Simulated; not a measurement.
## Hypothetical fluorite MoS2: response to strain

The parent structure is MoS2 in the fluorite structure (space group Fm-3m, No. 225; a = 5.946 Å; ferromagnetic; a hypothetical phase, not in the database extracts checked; relaxed with 0.1 eV smearing). Axes: x, y, z lie along the cube axes.

Strains are applied to the cell and any free atomic positions relax; under biaxial strain the out-of-plane vector relaxes too; under stress the whole cell relaxes.

Levels (PAW): PBE (420 eV, no spin-orbit coupling); PBEsol (420 eV, spin-orbit coupling left out).

The base cell above is that of PBE; each level relaxes its own structures.

| case | largest site moment, PBE | largest site moment, PBEsol |
|---|---|---|
| biaxial strain +1.41 %, plane normal [001], relaxed out of plane | 1.39 μB | ___ |
| isotropic strain +2.22 % | 1.49 μB | ___ |
| uniaxial strain ε_yy = −0.20 % | 1.34 μB | ___ |
| uniaxial stress, 1 GPa compression along z | 1.34 μB | 1.06 μB |
| tensor shear ε_xz = +3.12 % | 1.33 μB | 1.04 μB |
| tensor shear ε_yz = −1.61 % | 1.34 μB | 1.07 μB |

Question: What belongs in the blanks?

Answer: 
- biaxial strain +1.41 %, plane normal [001], relaxed out of plane, largest site moment, PBEsol: 1.14 μB
- isotropic strain +2.22 %, largest site moment, PBEsol: 1.31 μB
- uniaxial strain ε_yy = −0.20 %, largest site moment, PBEsol: 1.07 μB

PBE lies above PBEsol in every row, by 0.18 μB to 0.29 μB. Near ties aside, they put the cases in the same order. The moments also depend on smearing and k-mesh: with 0.05 eV smearing on a 14×14×14 mesh, PBEsol gives the unstrained crystal 1.16 μB, more than the 1.07 μB found here at −0.20 % strain. The sizes of the moments are therefore uncertain, and so are the smaller differences between cases, since the strained cells were not compared at other settings.

The magnetic state is the one reached from the starting moments; the lowest magnetic order of this hypothetical phase can differ, and small cells can't hold many antiferromagnetic ones. Beyond what the load breaks, stability against distortions was not tested.
